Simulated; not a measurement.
Report: zincblende GaP (F-43m), uniaxial stress along [001]

Cell and atoms are relaxed with PBEsol to each stress (compression positive); bands and masses by PBE with spin-orbit coupling, rigid bands (plane waves, PAW). Strains are changes of length against the unloaded cell.

```xyz
2
Lattice="0.0000 2.7192 2.7192 2.7192 0.0000 2.7192 2.7192 2.7192 0.0000" Properties=species:S:1:pos:R:3 pbc="T T T"
Ga     0.0000     0.0000     0.0000
P      1.3596     1.3596     1.3596
```

| stress (GPa) | strain [001] (%) | strain [100] (%) | gap (eV) | mₑ* [001] | mₑ* [100] | mₕ* [001] | mₕ* [100] |
|---|---|---|---|---|---|---|---|
| -9.80 | 9.16 | -2.36 | 1.055 | 0.173 | 0.27 | 0.43 | 0.30 |
| -7.00 | 6.64 | -1.80 | 1.206 | 0.25 | 0.38 | 0.43 | 0.31 |
| -4.20 | 4.08 | -1.16 | 1.336 | 0.25 | 0.40 | 0.44 | 0.34 |
| -1.40 | 1.40 | -0.42 | 1.478 | 0.25 | 0.41 | 0.51 | 0.41 |
| 0 | 0 | 0 | 1.555 | 0.35 | 0.35 | 0.49 | 0.49 |
| 1.40 | -1.47 | 0.47 | 1.378 | 1.13 | 0.25 | 0.36 | 0.45 |
| 4.20 | -4.72 | 1.58 | 0.953 | 0.92 | 0.24 | 0.197 | 0.41 |
| 7.00 | -8.71 | 3.09 | 0.428 | 0.84 | 0.24 | 0.165 | 0.39 |

[001] is the direction of the load; [010] strains as [100]. Masses are conductivity masses at 300 K in electron masses.

Question: From the two loads next to zero, find the Young modulus and the ratio of transverse to axial strain.

Answer: Between -1.40 and 1.40 GPa the strain along [001] changes by -2.87 % and that along [100] by 0.89 %. The modulus is 2.80/0.0287 = 98 GPa and the ratio of the strains 0.31 (PBEsol, atoms relaxed). Along [001] C₁₁ = E(1 − ν)/((1 + ν)(1 − 2ν)) and C₁₂ = C₁₁ν/(1 − ν), which gives C₁₁ ≈ 135 GPa and C₁₂ ≈ 61 GPa.

Question: Is the response still linear at the largest tension?

Answer: The modulus predicts 10.05 % at -9.80 GPa; the table has 9.16 %, so the crystal is stiffer there.

Question: How fast does the gap move on either side of zero load?

Answer: Under tension, (1.478 − 1.555) eV over -1.40 GPa = 55 meV/GPa, or about -5.5 eV per unit strain; under compression, (1.378 − 1.555) eV over 1.40 GPa = -126 meV/GPa, or about 12 eV per unit strain. The two slopes part by 181 meV/GPa; gaps are resolved to about 0.01 eV, which allows 14 meV/GPa, so they differ, even in sign: the gap has a turning point near zero load.

Question: Take the carrier density and the relaxation time as fixed, so that ρ ∝ m*. What gauge factor (Δρ/ρ)/ε follows for current along [001] at the loads next to zero?

Answer: electrons at -1.40 GPa: (0.25/0.35 − 1)/0.0140 ≈ -20; electrons at 1.40 GPa: (1.13/0.35 − 1)/-0.0147 ≈ -150; holes at 1.40 GPa: (0.36/0.49 − 1)/-0.0147 ≈ 18. These are means over a finite load; the small-strain gauge factor differs, most where the load has already emptied the upper valleys or bands. Carriers and loads whose mass moves by under 12 % aren't resolved and aren't listed. The change of shape, which adds a term of order 1 to 2, and that of the scattering between valleys or bands are left out.

Masses are those of dilute carriers in rigid bands with one relaxation time, without polarons. Third decimals of gaps are kept for the arithmetic. Every relaxation keeps the zincblende phase (space group I-4m2 under this load), so a transition, a distortion that breaks the symmetry or fracture can't show.
